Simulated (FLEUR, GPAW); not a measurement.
A GPAW input for a self-consistent single point of Rb2ZnF4 (P1, 7 atoms in the cell) (DFT LDA (Perdew-Wang 92), plane waves, GPAW PAW datasets LDA (gpaw-data 1.0.1)):

```python
from ase import Atoms
from ase.units import GPa
from gpaw import GPAW

atoms = Atoms(['Rb', 'Rb', 'Zn', 'F', 'F', 'F', 'F'],
              cell=[[-2.061405, 2.061405, 6.841270],
                    [2.061405, -2.061405, 6.841270],
                    [2.061405, 2.061405, -6.841270]],
              scaled_positions=[[0.343519, 0.360525, -0.001818],
                                [0.643293, 0.646253, -0.006607],
                                [-0.001985, -0.004805, -0.002982],
                                [0.154291, 0.148647, 0.006521],
                                [0.852655, 0.846994, -0.003226],
                                [0.506171, -0.000009, 0.503613],
                                [0.002055, 0.502396, 0.504498]],
              pbc=True)

calc = GPAW(mode={'name': 'pw', 'ecut': 900},
            xc='LDA',
            kpts={'size': (3, 3, 4), 'gamma': True},
            occupations={'name': 'fermi-dirac', 'width': 0.0},
            nbands=-6,
            convergence={'density': 1e-05, 'bands': -4},
            symmetry={'symmorphic': False, 'tolerance': 0.0005},
            maxiter=150,
            txt='-')

atoms.calc = calc

energy = atoms.get_potential_energy()
print('Energy (eV):', round(energy, 6))
forces = atoms.get_forces()
print('Forces (eV/Ang):')
print(forces.round(5))
stress = atoms.get_stress()
print('Stress (GPa, Voigt):', (stress / GPa).round(4))
```

Task: Give the FLEUR input for the same structure, mesh, smearing and functional.

Result: One input that does it (others would too):

Input of the input generator:

```
scf Rb2ZnF4
&input film=f /
-2.0614050000 2.0614050000 6.8412700000
2.0614050000 -2.0614050000 6.8412700000
2.0614050000 2.0614050000 -6.8412700000
1.8897261246
1.0 1.0 1.0

7
37 0.3435190000 0.3605250000 -0.0018180000
37 0.6432930000 0.6462530000 -0.0066070000
30 -0.0019850000 -0.0048050000 -0.0029820000
9 0.1542910000 0.1486470000 0.0065210000
9 0.8526550000 0.8469940000 -0.0032260000
9 0.5061710000 -0.0000090000 0.5036130000
9 0.0020550000 0.5023960000 0.5044980000

&comp jspins=1 /
&exco xctyp='vwn' /
&kpt div1=3 div2=3 div3=4 gamma=t /
&end /
```

```xml
<?xml version="1.0" encoding="UTF-8" standalone="no"?>
<fleurInput fleurInputVersion="0.39">
   <comment>
      scf Rb2ZnF4                                                                                         
   </comment>
   <calculationSetup>
      <cutoffs Kmax="4.7" Gmax="18.8" GmaxXC="18.8" numbands="0"/>
      <scfLoop itmax="100" minDistance="0.00001" maxIterBroyd="15" imix="Anderson" alpha="0.05" precondParam="0.0" spinf="2.0"/>
      <coreElectrons ctail="T" frcor="F" kcrel="0" coretail_lmax="0"/>
      <xcFunctional name="vwn" relativisticCorrections="F"/>
      <magnetism jspins="1"/>
      <soc l_soc="F" theta="0.0" phi="0.0" spav="F"/>
      <expertModes spex="0" secvar="F"/>
      <geometryOptimization l_f="T" forcealpha="1.0" forcemix="BFGS" epsdisp="0.00001" epsforce="0.00001"/>
      <ldaU l_linMix="F" mixParam="0.05" spinf="1.0"/>
   </calculationSetup>
   <cell>
      <bzIntegration valenceElectrons="58.0" mode="hist" fermiSmearingEnergy="0.0001">
         <kPointListSelection listName="default-1"/>
         <!-- k-points included here -->
         <xi:include xmlns:xi="http://www.w3.org/2001/XInclude" href="kpts.xml"> </xi:include>
      </bzIntegration>
      <!-- symmetry operations included here -->
      <xi:include xmlns:xi="http://www.w3.org/2001/XInclude" href="sym.xml"> </xi:include>
      <bulkLattice scale="1.0">
         <bravaisMatrix>
            <row-1>   -3.8954908818810630     3.8954908818810630    12.9281266444422407</row-1>
            <row-2>    3.8954908818810630    -3.8954908818810630    12.9281266444422407</row-2>
            <row-3>    3.8954908818810630     3.8954908818810630   -12.9281266444422407</row-3>
         </bravaisMatrix>
      </bulkLattice>
   </cell>
   <atomSpecies>
      <species name="Rubidium (Rb)" element="Rb" atomicNumber="37">
         <mtSphere radius="2.68" gridPoints="925" logIncrement="0.014"/>
         <atomicCutoffs lmax="10" lnonsphr="8"/>
         <electronConfig flipSpins="F">
            <coreConfig>(1s1/2) (2s1/2) (2p1/2) (2p3/2) (3s1/2) (3p1/2) (3p3/2) (3d3/2) (3d5/2)</coreConfig>
            <valenceConfig>(4s1/2) (4p1/2) (4p3/2) (5s1/2)</valenceConfig>
            <stateOccupation state="(5s1/2)" spinUp="0.5" spinDown="0.5"/>
         </electronConfig>
         <energyParameters s="5" p="5" d="4" f="4"/>
         <lo type="SCLO" l="0" n="4" eDeriv="0"/>
         <lo type="SCLO" l="1" n="4" eDeriv="0"/>
      </species>
      <species name="Zinc (Zn)" element="Zn" atomicNumber="30">
         <mtSphere radius="2.26" gridPoints="781" logIncrement="0.016"/>
         <atomicCutoffs lmax="8" lnonsphr="6"/>
         <electronConfig flipSpins="F">
            <coreConfig>(1s1/2) (2s1/2) (2p1/2) (2p3/2) (3s1/2) (3p1/2) (3p3/2)</coreConfig>
            <valenceConfig>(4s1/2) (3d3/2) (3d5/2)</valenceConfig>
         </electronConfig>
         <energyParameters s="4" p="4" d="3" f="4"/>
         <lo type="HELO" l="2" n="4" eDeriv="0"/>
      </species>
      <species name="Fluorine (F)" element="F" atomicNumber="9">
         <mtSphere radius="1.28" gridPoints="443" logIncrement="0.024"/>
         <atomicCutoffs lmax="6" lnonsphr="4"/>
         <electronConfig flipSpins="F">
            <coreConfig>(1s1/2)</coreConfig>
            <valenceConfig>(2s1/2) (2p1/2) (2p3/2)</valenceConfig>
            <stateOccupation state="(2p1/2)" spinUp="0.8333333333333" spinDown="0.8333333333333"/>
            <stateOccupation state="(2p3/2)" spinUp="1.6666666666667" spinDown="1.6666666666667"/>
         </electronConfig>
         <energyParameters s="2" p="2" d="3" f="4"/>
      </species>
   </atomSpecies>
   <atomGroups>
      <atomGroup species="Rubidium (Rb)">
         <relPos label="                   1">.3435190000 .3605250000 -.0018180000</relPos>
         <force calculate="T" relaxXYZ="TTT"/>
      </atomGroup>
      <atomGroup species="Rubidium (Rb)">
         <relPos label="                   2">-.3567070000 -.3537470000 -.0066070000</relPos>
         <force calculate="T" relaxXYZ="TTT"/>
      </atomGroup>
      <atomGroup species="Zinc (Zn)">
         <relPos label="                   3">-.0019850000 -.0048050000 -.0029820000</relPos>
         <force calculate="T" relaxXYZ="TTT"/>
      </atomGroup>
      <atomGroup species="Fluorine (F)">
         <relPos label="                   4">.1542910000 .1486470000 .0065210000</relPos>
         <force calculate="T" relaxXYZ="TTT"/>
      </atomGroup>
      <atomGroup species="Fluorine (F)">
         <relPos label="                   5">-.1473450000 -.1530060000 -.0032260000</relPos>
         <force calculate="T" relaxXYZ="TTT"/>
      </atomGroup>
      <atomGroup species="Fluorine (F)">
         <relPos label="                   6">-.4938290000 -.0000090000 -.4963870000</relPos>
         <force calculate="T" relaxXYZ="TTT"/>
      </atomGroup>
      <atomGroup species="Fluorine (F)">
         <relPos label="                   7">.0020550000 -.4976040000 -.4955020000</relPos>
         <force calculate="T" relaxXYZ="TTT"/>
      </atomGroup>
   </atomGroups>
   <output dos="F" band="F" slice="F">
      <checks vchk="F" cdinf="F"/>
      <bandDOS minEnergy="-.5*Htr" maxEnergy="0.5*Htr" sigma="0.015" storeEVData="T"/>
      <vacuumDOS vacdos="F" integ="F" star="F" nstars="0" locx1="0.0" locy1="0.0" locx2="0.0" locy2="0.0" nstm="0" tworkf="0.0"/>
      <unfoldingBand unfoldBand="F" supercellX="1" supercellY="1" supercellZ="1"/>
      <plotting iplot="0" polar="F">
         <plot TwoD="T" vec1="  1.0  0.0  0.0" vec2="  0.0  1.0  0.0" vec3="  0.0  0.0  1.0" zero="  0.0  0.0  0.0" file="plot"/>
      </plotting>
      <chargeDensitySlicing numkpt="0" minEigenval="0.0" maxEigenval="0.0" nnne="0" pallst="F"/>
      <specialOutput eonly="F"/>
      <magneticCircularDichroism mcd="F" energyLo="-10.0" energyUp="0.0"/>
   </output>
  <!-- We include the file relax.xml here to enable relaxations (see documentation) -->
  <xi:include xmlns:xi="http://www.w3.org/2001/XInclude" href="relax.xml"> <xi:fallback/> </xi:include>
</fleurInput>
```

Basis settings and potentials, where a program has them, do not carry over. This input uses DFT, LDA (Vosko-Wilk-Nusair), all-electron FLAPW (FLEUR), scalar-relativistic valence. LDA parametrisations can differ slightly between programs.

The starting cell comes from a database of computed structures (which also holds hypothetical and non-ambient phases and stackings), without a prior relaxation at this level. Its atoms were displaced at random from the sites of space group no. 139.
